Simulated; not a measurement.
The parent structure is Al$_{2}$Cu (space group I4/mcm, No. 140; a = 6.002 Å, c = 4.814 Å). Axes: x, y, z lie along a, b, c of the conventional cell.

Computed with PBEsol (PAW; 420 eV plane waves; spin-orbit coupling left out), earlier PAW set.

Base values:

```
Item                             Value
-----------------------------  -------
Pressure                       0.0 GPa
Shortest interatomic distance  2.407 Å
```

Now apply this change: the cell is compressed by 1.22 % along z with no lateral relaxation, atoms relaxed at fixed cell.

Problem. What does the calculation give for the pressure after the change?

Solution. The pressure (mean of the normal stresses, compression positive) goes from zero to 1.4 GPa.

Problem. How does this affect the energy relative to the base?

Solution. The energy goes up by 1.3 meV/atom.

Without a gap, meshes like the base's 12×12×12 leave anisotropic stresses uncertain by several tenths of a GPa, and small strain energies with them. The cells carry an imposed strain or load. Stability against distortions was not tested. The final runs are not spin-polarised.
